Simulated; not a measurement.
# How the smallest direct gap on the k points sampled of MoSe2 (R3m, No. 160, 3 atoms in the cell; start mp-7581; a measured phase of this formula has another space group) moves with the method

No measured value is used here.

Problem. Put these levels in order of the smallest direct gap on the k points sampled that they give for MoSe2 (R3m, No. 160, 3 atoms in the cell; start mp-7581; a measured phase of this formula has another space group), smallest first: HSE06, PBE0, dielectric-dependent PBEsol hybrid.

Solution. dielectric-dependent PBEsol hybrid (2.07 eV), HSE06 (2.21 eV), PBE0 (2.87 eV)

At these levels the smallest gap is indirect and lower: PBE0 2.13, dielectric-dependent PBEsol hybrid 1.26, HSE06 1.46 eV. Computed values are for a static lattice. Spin–orbit coupling is included only where a level's name says +SOC; with heavier elements it mostly lowers gaps and can invert bands. The crystal itself was run without spin with PBE0, dielectric-dependent PBEsol hybrid, HSE06; a magnetic state was not tried in these runs. Values are at the PBEsol cell. The program's density-functional and Hartree–Fock values are scalar-relativistic unless marked +SOC, with PAW data made under PBE.

A start named mp-… is a Materials Project structure, which need not be a measured phase.
